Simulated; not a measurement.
A stack in vacuum: MoTe2 (1×1) on TaSe2 (1×1), started at antiparallel, shifted by (2/3,1/3) (TaSe2 trigonal-prismatic (1H); MoTe2 trigonal-prismatic (1H); facing atoms over hollows or bridges; layers strained to one cell).

These are PBE+D3(BJ) (plane waves to 420 eV, PAW) values and carry that method's errors. No spin–orbit coupling; the runs are not spin-polarised; with elements this heavy it can move edges by tenths of an eV. Its k-point mesh 15×15×1, Fermi–Dirac width 0.05 eV. A dipole correction is on.

Question: Predict its spacing, binding and band alignment.

Answer: 
```
Item                                                                                                                        Result
----------------------------------------------------------------------------------------------------------------  ----------------
gap between facing atomic planes                                                                                            3.05 Å
step of the vacuum level across the stack (top less bottom)                                                               -0.80 eV
in-plane strain of MoTe2 against the same sheet relaxed alone                                                               -1.9 %
interaction energy of the frozen layers                                                                               -37.2 meV/Å²
interaction energy without the D3 term at this geometry                                                                +5.1 meV/Å²
work functions of the lower and upper faces                                                                       5.45 and 4.66 eV
electron and hole barriers of MoTe2, by shifting the isolated sheet's edges rigidly with the potential inside it  1.03 and 0.11 eV
work function of the free TaSe2 face                                                                                       5.33 eV
electron barrier by the Schottky–Mott rule, from the layers frozen as in the stack                                         1.71 eV
```
